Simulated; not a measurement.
Relaxation of the outer planes of the (010) surface of black phosphorus in its 1x1 cell, outermost plane spacing 2.17 Å in the ideal cut.

These are PBE with D3(BJ) dispersion (plane waves to 420 eV, PAW) values and carry that method's errors.

Model: 12-atom slab, 12.4 Å thick at the start, 11x9x1 mesh, Fermi-Dirac 0.1 eV, dipole correction, all atoms relaxed; held to the start's symmetry, so lower structures may exist; no spin, no spin-orbit, no U.

| plane | atoms | bulk spacing to the next (Å) | relaxed spacing (Å) | change (%) | rumpling (Å) |
|---|---|---|---|---|---|
| 1 | 2 P | 2.169 | ? | ? | 0.00 |
| 2 | 2 P | 2.930 | 2.921 | -0.3 | 0.00 |

**Question.** Complete the blanks.

**Answer.** 
- 1, relaxed spacing (Å): 2.165
- 1, change (%): -0.2
